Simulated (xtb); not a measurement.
xtb 6.7.1, GFN2-xTB: Ca(nacnac)2(dme), 61 atoms. The geometry is a generated start, not checked to be a minimum at this level.

```json
{
  "run_flags": "--grad",
  "method": "GFN2-xTB",
  "--acc": "1 (default)",
  "--etemp (K)": "300 (default)",
  "basis_functions": "142",
  "valence_electrons": "142"
}
```

One run each on 1 thread. Values of broydamp tried: 0.02, 0.05, 0.1, 0.2, 0.4 (default), 0.6, 0.8, 1.

Problem. Which value of broydamp needs the fewest SCC iterations, and what happens away from it?

Solution. Fewest SCC iterations, within one of each other: 0.4 (default) with 12, 0.6 with 13. The count rises to 21 at 0.02. All converge to one solution.

```csv
broydamp,SCC iterations,end
0.02,21,same solution
0.05,18,same solution
0.1,16,same solution
0.2,14,same solution
0.4 (default),12,same solution
0.6,13,same solution
0.8,14,same solution
1,15,same solution
```
